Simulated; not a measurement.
Starting geometry of a relaxation of a model of amorphous Si31O62 on 4H silicon carbide (0001), as an ab initio quench left it, thermal displacements included (the thermostat lags, so the frame can be far hotter than the set 300 K). It is a model cell: composition and starting density were chosen by hand.

```
C48O62Si79
1.0
    9.28230     0.00000     0.00000
    0.00000    10.71820     0.00000
    0.00000     0.00000    24.89808
C Si O
48 79 62
Direct
  0.00668   0.16932   0.02316
  0.16018   0.41976   0.00810
  0.97692   0.66904   0.01262
  0.15032   0.92237   0.01500
  0.33959   0.17782   0.02215
  0.51820   0.41309   0.01993
  0.32823   0.66302   0.02296
  0.48614   0.91442   0.01545
  0.68274   0.15942   0.00480
  0.83158   0.43521   0.00549
  0.65637   0.67854   0.00934
  0.81943   0.91621   0.01929
  0.00000   0.00000   0.11350
  0.16666   0.25004   0.11350
  0.00000   0.49999   0.11350
  0.16666   0.75003   0.11350
  0.33332   0.00000   0.11350
  0.49998   0.25004   0.11350
  0.33332   0.49999   0.11350
  0.49998   0.75003   0.11350
  0.66665   0.00000   0.11350
  0.83331   0.25004   0.11350
  0.66665   0.49999   0.11350
  0.83331   0.75003   0.11350
  0.16666   0.08332   0.21548
  0.00000   0.33336   0.21548
  0.16666   0.58331   0.21548
  0.00000   0.83335   0.21548
  0.49998   0.08332   0.21548
  0.33332   0.33336   0.21548
  0.49998   0.58331   0.21548
  0.33332   0.83335   0.21548
  0.83331   0.08332   0.21548
  0.66665   0.33336   0.21548
  0.83331   0.58331   0.21548
  0.66665   0.83335   0.21548
  0.99284   0.00345   0.31631
  0.16602   0.25863   0.31967
  0.98928   0.49465   0.31763
  0.15387   0.76453   0.31755
  0.32358   0.01091   0.31643
  0.50507   0.25068   0.31865
  0.33001   0.50372   0.31768
  0.48827   0.74188   0.31902
  0.65294   0.99305   0.31418
  0.83739   0.23561   0.31696
  0.66585   0.49647   0.31775
  0.82563   0.76874   0.31302
  0.99237   0.99339   0.04102
  0.17604   0.25964   0.04058
  0.99314   0.51317   0.03312
  0.14834   0.74565   0.03547
  0.32734   0.01038   0.03942
  0.51659   0.24764   0.02675
  0.34303   0.48843   0.03401
  0.48099   0.75359   0.03984
  0.65092   0.00096   0.04248
  0.83546   0.26020   0.03519
  0.66784   0.50703   0.03141
  0.82439   0.75379   0.03517
  0.16666   0.08332   0.13897
  0.00000   0.33336   0.13897
  0.16666   0.58331   0.13897
  0.00000   0.83335   0.13897
  0.49998   0.08332   0.13897
  0.33332   0.33336   0.13897
  0.49998   0.58331   0.13897
  0.33332   0.83335   0.13897
  0.83331   0.08332   0.13897
  0.66665   0.33336   0.13897
  0.83331   0.58331   0.13897
  0.66665   0.83335   0.13897
  0.00000   0.00000   0.24066
  0.16666   0.25004   0.24066
  0.00000   0.49999   0.24066
  0.16666   0.75003   0.24066
  0.33332   0.00000   0.24066
  0.49998   0.25004   0.24066
  0.33332   0.49999   0.24066
  0.49998   0.75003   0.24066
  0.66665   0.00000   0.24066
  0.83331   0.25004   0.24066
  0.66665   0.49999   0.24066
  0.83331   0.75003   0.24066
  0.00768   0.15911   0.34589
  0.17210   0.43367   0.34859
  0.99021   0.68072   0.34355
  0.15902   0.93350   0.34676
  0.33737   0.17578   0.34535
  0.48848   0.41551   0.34118
  0.31298   0.67143   0.34427
  0.47584   0.90959   0.34329
  0.66943   0.15798   0.33021
  0.83414   0.41991   0.33886
  0.67265   0.66931   0.34145
  0.82690   0.92710   0.34109
  0.15510   0.34720   0.64065
  0.74007   0.08934   0.51591
  0.58943   0.61030   0.65134
  0.64232   0.34177   0.63530
  0.94095   0.77423   0.77185
  0.21554   0.13691   0.46254
  0.14898   0.37371   0.93491
  0.60075   0.06506   0.62494
  0.46292   0.95600   0.47199
  0.27308   0.48501   0.74847
  0.11821   0.87610   0.62450
  0.60658   0.12577   0.82652
  0.75780   0.35585   0.76003
  0.17200   0.56596   0.42365
  0.77949   0.38048   0.52708
  0.52826   0.66733   0.74267
  0.09181   0.08167   0.92604
  0.41295   0.83488   0.58264
  0.98579   0.03897   0.43539
  0.13873   0.97786   0.73304
  0.25265   0.37169   0.82645
  0.12461   0.40494   0.52614
  0.65302   0.80079   0.94618
  0.71202   0.64945   0.84895
  0.27209   0.10221   0.82540
  0.66494   0.50416   0.43199
  0.07038   0.14263   0.65696
  0.65715   0.92607   0.73639
  0.82564   0.42942   0.92692
  0.87720   0.73683   0.67318
  0.74114   0.14592   0.93411
  0.28055   0.00837   0.77044
  0.85699   0.71419   0.82174
  0.31101   0.65233   0.40998
  0.84868   0.93913   0.40657
  0.53764   0.46888   0.63749
  0.05409   0.88487   0.77237
  0.72632   0.04792   0.58023
  0.92244   0.11731   0.91342
  0.43644   0.13593   0.82561
  0.01913   0.08683   0.71423
  0.18142   0.22076   0.93928
  0.30278   0.18769   0.40985
  0.49879   0.70910   0.61029
  0.15229   0.48120   0.79976
  0.99093   0.27532   0.63622
  0.18123   0.03728   0.87121
  0.98068   0.78348   0.62587
  0.34366   0.04983   0.49211
  0.13621   0.93778   0.41431
  0.65814   0.64097   0.40574
  0.46804   0.83804   0.51790
  0.74941   0.37245   0.59011
  0.53001   0.82150   0.73683
  0.10207   0.94183   0.95714
  0.65941   0.48246   0.49940
  0.90581   0.05569   0.49414
  0.18464   0.51951   0.48735
  0.27857   0.41798   0.89223
  0.80790   0.42725   0.41197
  0.96377   0.67091   0.72498
  0.99558   0.41518   0.90961
  0.66506   0.01391   0.68540
  0.45592   0.90895   0.40748
  0.35654   0.61889   0.74217
  0.80677   0.87646   0.95969
  0.22672   0.21461   0.65779
  0.52241   0.41901   0.40679
  0.18205   0.42755   0.58804
  0.18376   0.88313   0.68448
  0.65176   0.07946   0.88775
  0.46652   0.97151   0.61156
  0.73569   0.53819   0.88939
  0.67727   0.23427   0.78735
  0.20079   0.23705   0.82031
  0.39127   0.38884   0.78260
  0.19795   0.44975   0.69179
  0.03556   0.65457   0.41014
  0.06122   0.01761   0.61479
  0.60929   0.02721   0.47996
  0.50776   0.87826   0.95738
  0.23163   0.83323   0.58255
  0.80293   0.83677   0.72575
  0.19315   0.26348   0.50852
  0.73401   0.30121   0.91329
  0.73666   0.24190   0.50371
  0.66158   0.00248   0.78887
  0.95110   0.41870   0.52386
  0.60201   0.61983   0.79694
  0.75546   0.65959   0.63529
  0.65728   0.77223   0.88192
  0.73162   0.37349   0.69598
  0.55233   0.21177   0.63045
```

These are PBE, scalar-relativistic without spin-orbit coupling (plane waves to 420 eV, PAW) values and carry that method's errors. Sampling: a 2×1×1 Γ-centred mesh; Fermi-Dirac width 0.05 eV; no spin polarisation. The cell may change along c alone.

Neighbours within C-C 1.78 Å, C-Si 2.19 Å, C-O 1.70 Å, Si-Si 2.60 Å, Si-O 1.96 Å, O-O 1.58 Å count as bonded. Two cations that share two anions don't count as bonded, nor two that share one unless they lie closer than C-C 1.63 Å, C-Si 2.00 Å, Si-Si 2.38 Å.

Question: What does the relaxation do?

Answer: The energy falls by 74 meV/atom in 18 steps, and the largest force component goes from 3.96 to 0.015 eV/Å. Self-consistency was reached. The volume changes by -0.5 %, to 2464.0 Å³ (the energy change holds a step of up to some meV/atom where a fresh plane-wave basis is taken at the new cell). Stress components of up to 0.5 GPa stay. Mean coordination at one set of cut-offs (metal atoms count anions alone where O, N, F or Cl are present; crystal and film together): C 3.90 to 3.90, Si 3.97 to 3.97, O 2.02 to 2.02. A later run seeded with moments kept them and lay lower, so this end isn't the lowest state found.

Question: Which 12 atoms move most, and how (Å, apart from the cell's own change and a common shift)?

Answer: 
| atom | dx | dy | dz |
|---|---|---|---|
| O188 | -0.33 | -0.42 | 0.12 |
| O151 | 0.42 | 0.18 | -0.05 |
| O161 | -0.25 | 0.30 | 0.07 |
| O143 | -0.32 | 0.00 | -0.20 |
| O184 | 0.07 | -0.37 | -0.04 |
| O172 | -0.18 | 0.29 | -0.09 |
| O136 | -0.10 | -0.15 | 0.28 |
| O152 | 0.32 | -0.08 | -0.02 |
| O142 | 0.12 | 0.07 | 0.30 |
| O144 | -0.17 | 0.27 | -0.05 |
| C48 | 0.07 | -0.17 | 0.26 |
| Si106 | -0.15 | 0.25 | -0.05 |
